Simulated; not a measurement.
Starting geometry of a relaxation of a model of amorphous Ti20O43Lu2, as a machine-learned potential (CHGNet) left it. It is a model cell: composition and starting density were chosen by hand, and all elements were melted together.

```
CELL_PARAMETERS angstrom
      9.30755     0.00000     0.00000
      0.00000     9.30755     0.00000
      0.00000     0.00000     9.30755
ATOMIC_POSITIONS crystal
  Ti 0.61874 0.28460 0.59211
  Ti 0.20816 0.12606 0.99653
  Ti 0.87323 0.42072 0.00655
  Ti 0.30615 0.40886 0.82456
  Ti 0.54711 0.03849 0.38380
  Ti 0.93464 0.47691 0.31820
  Ti 0.22053 0.38918 0.21387
  Ti 0.34759 0.78029 0.91734
  Ti 0.11581 0.64814 0.70543
  Ti 0.65741 0.94826 0.05950
  Ti 0.66476 0.66849 0.51017
  Ti 0.37988 0.48705 0.47536
  Ti 0.48165 0.69895 0.21679
  Ti 0.94550 0.83968 0.98832
  Ti 0.38667 0.05862 0.73424
  Ti 0.90425 0.90975 0.54291
  Ti 0.76614 0.13241 0.83359
  Ti 0.23868 0.10706 0.38614
  Ti 0.65423 0.61638 0.89918
  Ti 0.14193 0.76600 0.28108
  O  0.04655 0.43793 0.11908
  O  0.79541 0.37832 0.18551
  O  0.11300 0.45435 0.77029
  O  0.35722 0.00793 0.96405
  O  0.96335 0.35431 0.45376
  O  0.14718 0.75528 0.86483
  O  0.65748 0.14277 0.02437
  O  0.26475 0.61194 0.58419
  O  0.60935 0.59237 0.12474
  O  0.68455 0.15831 0.45409
  O  0.06055 0.00404 0.98141
  O  0.88917 0.06204 0.68055
  O  0.00028 0.85413 0.38353
  O  0.77987 0.31428 0.68606
  O  0.26592 0.92493 0.31951
  O  0.91915 0.25575 0.90747
  O  0.22363 0.18469 0.78885
  O  0.38967 0.58333 0.87033
  O  0.40063 0.07398 0.52722
  O  0.31324 0.73840 0.11906
  O  0.26241 0.32903 0.41518
  O  0.82582 0.90331 0.13744
  O  0.65446 0.63671 0.70393
  O  0.81309 0.60837 0.39684
  O  0.57428 0.13148 0.74675
  O  0.85273 0.62751 0.93617
  O  0.41741 0.36476 0.66626
  O  0.39656 0.48521 0.25229
  O  0.55346 0.79493 0.96138
  O  0.71040 0.86881 0.50396
  O  0.09376 0.08711 0.50673
  O  0.13356 0.56699 0.33221
  O  0.66768 0.41814 0.93178
  O  0.56239 0.89031 0.23801
  O  0.58352 0.44743 0.47694
  O  0.17658 0.18607 0.19716
  O  0.47282 0.16842 0.26594
  O  0.48203 0.68603 0.42095
  O  0.03688 0.73903 0.12446
  O  0.95842 0.74729 0.64250
  O  0.77797 0.93564 0.88160
  O  0.32483 0.33122 0.01571
  O  0.37508 0.86972 0.73135
  Lu 0.01472 0.25519 0.65247
  Lu 0.56566 0.34600 0.13298
```

Computed with PBE, scalar-relativistic without spin-orbit coupling (plane waves to 420 eV, PAW). Sampling: the zone centre alone; Fermi-Dirac width 0.02 eV; no spin polarisation. The cell may change its volume and shape.

Cut-offs for bonds: Ti-Ti 3.12 Å, Ti-O 2.44 Å, Ti-Lu 3.62 Å, O-O 1.58 Å, O-Lu 2.78 Å, Lu-Lu 4.11 Å. Two cations that share two anions don't count as bonded, nor two that share one unless they lie closer than Ti-Ti 3.04 Å, Ti-Lu 3.52 Å, Lu-Lu 4.00 Å.

Task: What does the relaxation do?

Result: The energy falls by 14 meV/atom in 32 steps, and the largest force component goes from 0.61 to 0.029 eV/Å. Self-consistency was reached. The volume changes by +3.3 %, to 832.9 Å³ (the energy change holds a step of up to some meV/atom where a fresh plane-wave basis is taken at the new cell). Stress components of up to 0.1 GPa stay. Mean coordination at one set of cut-offs (metal atoms count anions alone where O, N, F or Cl are present): Ti 5.15 to 5.15, O 2.72 to 2.70, Lu 7.00 to 6.50.

Task: How do the atoms move (Å, apart from the cell's own change and a common shift)?

Result: 
```
atom     dx     dy     dz
----  -----  -----  -----
Ti5   -0.60  -0.03  -0.16
O55   -0.14  -0.38  -0.41
O30   -0.47  -0.30  -0.03
O50    0.41  -0.15   0.19
O26    0.43  -0.18  -0.07
O60    0.35   0.20   0.19
Lu65   0.14   0.04   0.37
O63    0.38  -0.07   0.03
O62   -0.35   0.09   0.01
O39   -0.28   0.15   0.10
O57   -0.30   0.03  -0.10
O44    0.06  -0.17   0.26
O34   -0.16  -0.01  -0.27
O36   -0.18   0.15  -0.19
O59    0.14   0.19  -0.17
Ti16   0.28   0.00   0.07
Lu64  -0.25   0.13  -0.07
O58    0.24  -0.11   0.04
O38    0.21  -0.12   0.10
Ti18  -0.22   0.13   0.04
Ti8    0.24  -0.05   0.00
O25    0.07  -0.07  -0.20
Ti9    0.20   0.02  -0.10
O37    0.20   0.02   0.07
O31   -0.06   0.10  -0.18
Ti1   -0.15  -0.09  -0.11
O35    0.10   0.13   0.10
O32   -0.18   0.06   0.01
O51   -0.15   0.00   0.10
O28    0.12   0.05  -0.13
O33    0.15  -0.09  -0.02
Ti20   0.08   0.04  -0.16
O43    0.00  -0.17   0.05
Ti14  -0.09   0.15   0.05
O23    0.12  -0.03  -0.12
O52   -0.07   0.07  -0.14
Ti19  -0.03  -0.15   0.07
Ti11   0.12   0.04   0.10
Ti17  -0.13   0.08  -0.04
Ti10   0.13   0.02   0.08
O47    0.02   0.11  -0.09
O49    0.08  -0.03   0.12
O56   -0.14  -0.01   0.04
O24   -0.13  -0.06  -0.02
O22    0.03   0.14   0.03
Ti7   -0.12   0.05  -0.05
O45   -0.08   0.08   0.07
O48   -0.12   0.04  -0.02
O27    0.01  -0.02   0.12
O42    0.06   0.02   0.11
O46   -0.09   0.01   0.08
O53    0.01  -0.09   0.08
O40    0.10   0.00   0.07
O41   -0.10   0.05   0.02
Ti3    0.02   0.11   0.01
O21   -0.07  -0.02  -0.09
Ti12   0.09  -0.07  -0.03
O61    0.00   0.06   0.09
O29    0.01  -0.03   0.09
Ti15   0.06  -0.05   0.03
Ti4   -0.03  -0.01  -0.06
Ti13   0.02  -0.05   0.02
O54    0.00   0.00   0.05
Ti6    0.01   0.04   0.00
Ti2    0.02  -0.01  -0.02
```
